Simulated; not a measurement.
A periodic model of liquid or glassy (it is in mid-quench) Si₂₄O₁₈C₁₂N₁₂H₆: The frame is taken from the quench, at a set temperature of 2247 K, run with the CHGNet potential and a short-range wall. O and N atoms were pushed apart under 1.9 Å during the dynamics, to hinder bonds among them. The volume is set by the preparation, not predicted. It is a model cell: composition and starting density were chosen by hand, and all elements were melted together. Levels lie close to the Fermi energy in this frame, and no moments were tried. The stretch lasted under a few ps.

```xyz
72
Lattice="9.8128 0.0000 0.0000 0.0000 9.8128 0.0000 0.0000 0.0000 9.8128" Properties=species:S:1:pos:R:3 pbc="T T T"
Si     0.2259     4.7075     4.3456
Si     7.6039     7.4555     4.4616
Si     8.5427     3.7315     0.9004
Si     5.4261     7.1792     4.6788
Si     0.2063     4.3085     8.1800
Si     4.1857     5.4690     3.0679
Si     7.8594     2.3753     5.5834
Si     7.6886     0.3117     2.1348
Si     3.8967     8.2996     9.5040
Si     3.5193     2.8597     3.2680
Si     2.3088     6.6423     7.9069
Si     6.3183     4.4454     7.1316
Si     1.5137     6.4918     1.8030
Si     6.8071     7.3505     9.0455
Si     1.5059     9.3856     7.5767
Si     8.3599     7.7080     0.9448
Si     4.2415     4.5997     9.5588
Si     0.7121     8.7947     4.8056
Si     3.8397     1.1579     7.2146
Si     5.8677     1.1035     4.0440
Si     7.4773     5.1161     2.5923
Si     9.1622     7.1450     7.2763
Si     0.8884     1.3612     3.5213
Si     2.7463     8.6345     2.2660
O      8.0186     0.8165     8.3314
O      9.1042     0.9335     2.3478
O      3.1582     5.4002     8.4747
O      1.8578     8.7780     6.2510
O      6.2588     0.9102     2.5378
O      4.3606     1.5654     3.6174
O      9.0946     3.7434     5.2185
O      5.9281     5.8661     2.9268
O      0.2378     0.5170     4.9162
O      7.5272     7.2370     7.4314
O      8.3643     5.7554     3.9936
O      1.8367     2.6113     3.0933
O      6.5566     2.6185     4.6054
O      8.6957     4.5126     9.3036
O      7.6641     6.3214     1.3228
O      5.4100     8.3654     8.7565
O      3.5830     9.4288     0.8658
O      7.9075     8.5303     2.9615
C      0.4727     8.0951     9.6975
C      1.8614     1.1955     7.5082
C      4.1300     6.7444     0.7899
C      5.8342     9.5192     5.4510
C      3.5813     4.0747     1.7552
C      3.5704     6.8945     2.1522
C      3.2899     2.8806     8.5695
C      0.2020     8.4913     8.4551
C      7.3641     0.0427     9.0249
C      1.8791     2.1766     8.5775
C      4.0898     3.9284     5.0908
C      1.0707     3.1988     9.1902
N      1.8748     9.6546     3.2472
N      0.4520     2.7245     0.4904
N      1.2052     7.8933     0.8911
N      9.1481     7.8980     5.3628
N      4.8950     8.6328     5.8916
N      2.7002     8.0619     8.5184
N      4.7943     4.8848     5.5165
N      2.2857     4.7889     1.6509
N      0.5335     5.9245     7.6993
N      7.2677     3.0871     6.8952
N      4.3564     2.0815     8.5082
N      7.7486     9.2650     0.7171
H      7.3625     2.8302     7.9458
H      3.9118     8.8913     5.7134
H      1.9214     3.8484     1.7191
H      5.0334     6.2065     0.7547
H      6.4839     0.2125     6.3615
H      0.4078     1.6547     0.9296
```

Method: PBE, scalar-relativistic without spin-orbit coupling (plane waves to 420 eV, PAW). Sampling: the zone centre alone; Fermi-Dirac width 0.1 eV; no spin polarisation. One k-point is coarse where levels lie close to the Fermi energy, as here: forces can move by some tenths of an eV/Å on a denser mesh.

Task: What static pressure (without the ions' kinetic part) does the frame have on this sampling and cutoff?

Result: 1.98 GPa

Task: Which atoms bear the largest forces, and how large is the r.m.s. force component?

Result: O28 (9.53 eV/Å along [-0.03, -0.40, -0.92]), N64 (6.65 eV/Å along [-0.22, 0.17, 0.96]), Si9 (6.60 eV/Å along [0.81, -0.14, 0.58]), Si15 (5.89 eV/Å along [-0.14, -0.17, 0.97]), Si23 (5.60 eV/Å along [-0.37, -0.93, -0.04]), O26 (5.40 eV/Å along [0.75, 0.57, 0.33]), C44 (5.36 eV/Å along [0.24, 0.78, 0.58]), C52 (4.91 eV/Å along [0.70, 0.38, -0.61]). The r.m.s. component is 2.01 eV/Å.
